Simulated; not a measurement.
A stack in vacuum: Hf-slab (2×2) on SnS2 (√3×√3), the two lattices turned by 30° to each other, started at a shift of (2/3,1/3) (SnS2 octahedral (1T); with S of the lower layer towards Hf of the upper; layers strained to one cell); the local minimum reached from a spacing of 2.9 Å, and another start can end elsewhere.

Method: PBE+D3(BJ) (plane waves to 420 eV, PAW). No spin–orbit coupling. Its k-point mesh 6×6×1, Fermi–Dirac width 0.05 eV. A dipole correction is on.

Problem. Predict its spacing, binding and work functions, and whether a Schottky–Mott barrier can be given.

Solution. 
| Property | Result |
|---|---|
| gap between facing atomic planes | 1.69 Å |
| step of the vacuum level across the stack (top less bottom) | -0.93 eV |
| in-plane strain of Hf-slab against the same thin slab relaxed alone | +0.7 % |
| interaction energy of the frozen layers | -376.8 meV/Å² |
| interaction energy without the D3 term at this geometry | -326.7 meV/Å² |
| work functions of the lower and upper faces | 5.29 and 4.36 eV |
| estimate of the barrier from a rigid shift of the sheet's edges | withheld, since binding this strong or this close can mix the sheet's bands with the metal's |
| work function of the Hf slab alone, frozen as in the stack, at the face that met SnS2 | 4.42 eV |
| electron barrier by the Schottky–Mott rule, from the layers frozen as in the stack | none, since the SnS2 layer is so distorted by the contact that, taken alone, it has no gap (its bands overlap by 0.39 eV) |
